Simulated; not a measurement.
The parent structure is VN in the rock salt structure (space group Fm-3m, No. 225; a = 4.1029 Å; weakly magnetic (sensitive to the mesh)). Axes: x, y, z lie along the cube axes.

The values are results of plane-wave PAW DFT at the r2SCAN level (unnamed code 500 eV), scalar-relativistic without spin-orbit coupling, not measurements.

Strains are applied to the cell and any free atomic positions relax.

One change was made to it. Results:

```csv
quantity,base,after
energy relative to the base (free energy F),0 meV/atom,+13 meV/atom
pressure,0.0 GPa,13.3 GPa
```

### Question
Which change produced these results?
(A) tensor shear ε_xz = −1.95 %
(B) uniaxial strain ε_xx = −3.69 %
(C) isotropic strain −1.28 %

### Answer
C, isotropic strain −1.28 %. For comparison, the energy relative to the base in the other runs: uniaxial strain ε_xx = −3.69 % gives +27 meV/atom; tensor shear ε_xz = −1.95 % gives +4.6 meV/atom.

The magnetic state is the one reached from the starting moments; the real material's order can differ, and small cells can't hold many antiferromagnetic ones. Without a gap, meshes like the base's 19×19×19 leave anisotropic stresses uncertain by several tenths of a GPa, and small strain energies with them. Stability against distortions was not tested. Starting moments died away, wholly or in part, for the base and uniaxial strain ε_xx = −3.69 %; another magnetic solution may exist.
